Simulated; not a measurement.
BN (F-43m), PBEsol, rigid bands: band gap 4.30 eV, N_c = 2.12e19 cm⁻³ and N_v = 8.85e19 cm⁻³ at 300 K, conductivity masses of 0.386 mₑ (electrons) and 0.690 mₑ (holes). Take k_BT = 0.02585 eV.

Problem. Find the intrinsic carrier density and the intrinsic Fermi level.

Solution. n_i = √(N_c N_v) exp(−E_g/2k_BT) = 4.33e19 × exp(−83.17) = 3.3e-17 cm⁻³. The level lies (k_BT/2) ln(N_v/N_c) = 18 meV from mid-gap (positive towards the conduction band). Each 0.1 eV added to the gap lowers n_i by a factor of 6.9.

Problem. What thermal injection velocity √(2k_BT/πm) limits a ballistic channel?

Solution. 8.66e6 cm/s for electrons and 6.48e6 cm/s for holes, a ratio of √(m_h/m_e) = 1.34, for dilute carriers.

Problem. A film of it is 8 nm thick. Estimate the confinement energies in an infinite well.

Solution. ħ²π²/(2m t²) = 0.376 eV·nm²/(m/mₑ × t²) gives 15.2 meV for electrons and 8.52 meV for holes, so the gap would widen to about 4.32 eV. Finite barriers and nonparabolic bands lower this, and with several valleys or bands the heaviest mass along the normal sets the lowest level, not this average.

Rigid, parabolic bands with the computed gap; masses take one relaxation time for all states. Spin-orbit coupling is left out.
